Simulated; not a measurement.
O on the 1x1 (111) surface of fcc Al, one in a 1x1 cell, started at the site 'hollow Al-Al-Al over Al at depth 4.6 Å'

These are PBE (plane waves to 420 eV, PAW) values and carry that method's errors.

Model: 5-atom slab, 7.0 Å thick at the start under the adsorbate (thin: gaps and levels are the slab's own), 12x12x1 mesh, Fermi-Dirac 0.1 eV, dipole correction, 2 atoms held, the rest relaxed; symmetry of the start imposed; spin-polarised, no spin-orbit, no U, no dispersion correction. The starting moment vanished. At the end it is bonded to 3 Al. In PBE it is, or lies within 0.03 eV of, the lowest of the starts that converged.

| Property | Value |
|---|---|
| adsorption energy against ½ O2(g) | -4.67 eV |
| work function of the top face | 4.87 eV |
| change of the work function | 0.83 eV |
| change of the step from the bottom to the top vacuum level, against the clean slab | 0.85 eV |
| energy released by relaxation | 0.49 eV |
| height of the binding atom over the mean of the host atoms within 0.3 Å of the top one | 0.724 Å |
| magnetic moment of the cell | 0.00 μB |
| shortest distance from the binding atom to each of the top three Al layers | Al at 1.80 Å, Al at 3.51 Å, Al at 5.38 Å |
| largest move of a host atom | 0.02 Å |
| cost | very roughly 28 core-seconds |

A negative adsorption energy means that the adsorbate is more stable on the surface than in its reference.
